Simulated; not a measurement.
Start of a relaxation of rock-salt BaO (1 1 0) on 3C silicon carbide (1 1 0) (film strained to the substrate, faces as cut), prepared with a machine-learned potential:

```
CELL_PARAMETERS angstrom
      7.58638     0.00000     0.01272
      0.00000     5.36438     0.00400
      0.25883    -1.91576    29.02920
ATOMIC_POSITIONS crystal
  C  0.48827 0.27863 0.04253
  C  0.81963 0.94400 0.04964
  C  0.15388 0.63550 0.04408
  C  0.15483 0.14503 0.09955
  C  0.48213 0.79741 0.10111
  C  0.82362 0.47537 0.09289
  C  0.15120 0.65981 0.15124
  C  0.49138 0.32382 0.15059
  C  0.82165 0.99287 0.15171
  C  0.82150 0.50996 0.20267
  C  0.15514 0.17643 0.20454
  C  0.48599 0.84099 0.20500
  C  0.81929 0.02667 0.25711
  C  0.15206 0.69369 0.25783
  C  0.48707 0.36010 0.25718
  C  0.48218 0.87815 0.31060
  C  0.81781 0.54595 0.31009
  C  0.15055 0.21221 0.31064
  C  0.48087 0.39882 0.36337
  C  0.81205 0.06341 0.36271
  C  0.14636 0.73312 0.36511
  C  0.14210 0.25231 0.41619
  C  0.47119 0.91931 0.41653
  C  0.81134 0.58387 0.41708
  C  0.13752 0.77536 0.47462
  C  0.46991 0.44122 0.46848
  C  0.79664 0.09210 0.46657
  C  0.79797 0.61560 0.52535
  C  0.12985 0.27578 0.51853
  C  0.46187 0.96899 0.52342
  Si 0.23309 0.80942 0.09712
  Si 0.57436 0.46753 0.09551
  Si 0.90482 0.14277 0.09719
  Si 0.24924 0.32651 0.05122
  Si 0.58014 0.96812 0.05381
  Si 0.91172 0.63394 0.03793
  Si 0.90485 0.17684 0.20384
  Si 0.23544 0.84117 0.20412
  Si 0.57200 0.50817 0.20357
  Si 0.90193 0.65584 0.14768
  Si 0.24070 0.33007 0.15195
  Si 0.57219 0.99140 0.15227
  Si 0.56790 0.54594 0.31035
  Si 0.90060 0.21241 0.31015
  Si 0.23218 0.87831 0.31148
  Si 0.56917 0.02666 0.25762
  Si 0.90226 0.69276 0.25644
  Si 0.23702 0.36085 0.25763
  Si 0.22159 0.91785 0.42008
  Si 0.56079 0.58932 0.41605
  Si 0.89278 0.25051 0.41557
  Si 0.23050 0.39956 0.36411
  Si 0.56143 0.06439 0.36398
  Si 0.89696 0.73087 0.36404
  Si 0.88997 0.29627 0.51392
  Si 0.21863 0.97128 0.52977
  Si 0.55962 0.65708 0.51691
  Si 0.88875 0.76629 0.47226
  Si 0.21963 0.44027 0.47093
  Si 0.54721 0.10659 0.47069
  Ba 0.82012 0.92046 0.67927
  Ba 0.32670 0.92029 0.67522
  Ba 0.08468 0.46061 0.60808
  Ba 0.57609 0.32325 0.60419
  Ba 0.31248 0.97503 0.82211
  Ba 0.81176 0.96925 0.81754
  Ba 0.56370 0.44985 0.74579
  Ba 0.07055 0.44660 0.75015
  Ba 0.81235 0.07000 0.96066
  Ba 0.30185 0.94772 0.96236
  Ba 0.06121 0.49087 0.89195
  Ba 0.55951 0.49067 0.88948
  O  0.15603 0.91218 0.58310
  O  0.58465 0.86646 0.62659
  O  0.83537 0.41107 0.67487
  O  0.31629 0.41535 0.67322
  O  0.57045 0.95098 0.75010
  O  0.07697 0.94849 0.75414
  O  0.32053 0.47341 0.81766
  O  0.81726 0.46863 0.81338
  O  0.05493 0.98757 0.89316
  O  0.57435 0.98547 0.89437
  O  0.85679 0.54168 0.98393
  O  0.31300 0.47675 0.94063
```

Method: PBE (plane waves to 420 eV, PAW). No spin–orbit coupling; the runs are not spin-polarised. Its k-point mesh 3×4×1, Fermi–Dirac width 0.05 eV.

Held fixed: cell quantities a, b, gamma; free forces relaxed under 0.04 eV/Å.

Question: What does it relax into, and how much energy is released?

Answer: The energy falls by 1.594 eV, and the end has space group P1.

```
CELL_PARAMETERS angstrom
      7.58621    -0.00006     0.05320
     -0.00004     5.36437     0.01271
      0.41333    -1.86882    29.29572
ATOMIC_POSITIONS crystal
  C  0.49761 0.27794 0.04562
  C  0.83000 0.95051 0.04794
  C  0.16799 0.63133 0.04570
  C  0.15968 0.14185 0.09884
  C  0.49140 0.79927 0.10037
  C  0.83083 0.47398 0.09579
  C  0.15718 0.66265 0.15188
  C  0.49215 0.32620 0.15157
  C  0.82516 0.99443 0.15181
  C  0.82028 0.51098 0.20381
  C  0.15330 0.17818 0.20488
  C  0.48570 0.84286 0.20525
  C  0.81566 0.02872 0.25737
  C  0.14884 0.69588 0.25787
  C  0.48257 0.36201 0.25755
  C  0.47773 0.87984 0.31046
  C  0.81166 0.54632 0.31007
  C  0.14481 0.21356 0.31042
  C  0.47377 0.39786 0.36309
  C  0.80628 0.06239 0.36260
  C  0.14045 0.73154 0.36412
  C  0.13701 0.24990 0.41609
  C  0.46891 0.91800 0.41617
  C  0.80392 0.58172 0.41622
  C  0.13343 0.76697 0.47213
  C  0.46281 0.43293 0.46916
  C  0.79468 0.08904 0.46744
  C  0.79221 0.60462 0.52219
  C  0.12475 0.27567 0.52010
  C  0.46239 0.95811 0.52231
  Si 0.24304 0.80969 0.09777
  Si 0.58382 0.47177 0.09721
  Si 0.91075 0.14368 0.09764
  Si 0.26617 0.34073 0.05677
  Si 0.60001 0.99058 0.05921
  Si 0.92277 0.63052 0.04104
  Si 0.90311 0.17757 0.20438
  Si 0.23545 0.84437 0.20481
  Si 0.57074 0.51004 0.20452
  Si 0.90721 0.65929 0.15008
  Si 0.24152 0.33030 0.15269
  Si 0.57558 0.99354 0.15342
  Si 0.56180 0.54705 0.31024
  Si 0.89490 0.21304 0.30996
  Si 0.22763 0.88006 0.31090
  Si 0.56566 0.02886 0.25780
  Si 0.89901 0.69515 0.25700
  Si 0.23255 0.36285 0.25771
  Si 0.21865 0.91582 0.41782
  Si 0.55349 0.58518 0.41524
  Si 0.88771 0.24785 0.41436
  Si 0.22347 0.39775 0.36345
  Si 0.55592 0.06419 0.36330
  Si 0.89109 0.72988 0.36316
  Si 0.89668 0.30801 0.50847
  Si 0.21625 0.96005 0.52694
  Si 0.56258 0.66020 0.51116
  Si 0.88674 0.76375 0.47055
  Si 0.21368 0.43541 0.47029
  Si 0.54584 0.10141 0.47019
  Ba 0.82124 0.91516 0.68665
  Ba 0.31311 0.91813 0.67588
  Ba 0.07617 0.46044 0.60718
  Ba 0.57841 0.34701 0.60917
  Ba 0.31620 0.96249 0.82076
  Ba 0.81485 0.96188 0.81942
  Ba 0.56405 0.43818 0.74557
  Ba 0.07441 0.43796 0.74912
  Ba 0.80696 0.07521 0.96064
  Ba 0.30459 0.96635 0.95793
  Ba 0.05418 0.48865 0.88973
  Ba 0.56191 0.48066 0.88265
  O  0.16126 0.89067 0.58024
  O  0.58471 0.91601 0.63704
  O  0.83514 0.40626 0.67367
  O  0.31729 0.41435 0.66989
  O  0.57145 0.94087 0.75255
  O  0.07765 0.94297 0.75970
  O  0.32214 0.46089 0.81605
  O  0.81241 0.46022 0.80645
  O  0.05400 0.98847 0.89493
  O  0.57227 0.98111 0.89646
  O  0.87681 0.52625 0.98770
  O  0.31275 0.51403 0.93078
```
